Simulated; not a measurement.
Adsorption energy and surface dipole of H on the 1x1 (100) surface of rock-salt TiN (cut with top plane N + Ti), one in a 2x2 cell, started at the site 'bridge N-Ti (span 2.1 Å)', worked from the runs' numbers; total energies count from the potentials' own zero.

Host crystal: rock-salt TiN, a metal or without a clear band gap (PBE).

The numbers are results of PBE (plane waves to 420 eV, PAW), not measurements.

Model: 33-atom slab, 6.5 Å thick at the start under the adsorbate (thin: gaps and levels are the slab's own), 5x5x1 mesh, Fermi-Dirac 0.1 eV, dipole correction, 16 atoms held, the rest relaxed; start symmetry kept, larger cells not searched; no spin, no spin-orbit, no U, no dispersion correction. At the end it is bonded to Ti. In PBE it is, or lies within 0.03 eV of, the lowest of the starts that converged.

```csv
quantity,value
slab with the adsorbate,-46203.418 eV
"clean slab, same cell and mesh",-46187.872 eV
"reference, ½ H2(g)",-15.872 eV
area of the cell,36.07 Å²
change of the step from the bottom to the top vacuum level,1.571 eV
```

Problem. What is the adsorption energy against this reference?

Solution. E(slab + adsorbate) − E(slab) − E(reference) = 0.33 eV, so in this state the adsorbate is less stable than in the reference, at a coverage of 2.77 a nm².

Problem. What dipole does adsorption add to the slab along the outward normal (Helmholtz relation, ε₀ = 0.005526 e/(V·Å))?

Solution. p = −ε₀·A·ΔV = -0.313 e·Å = -1.50 D; its negative end points to the vacuum, which raises the vacuum level.
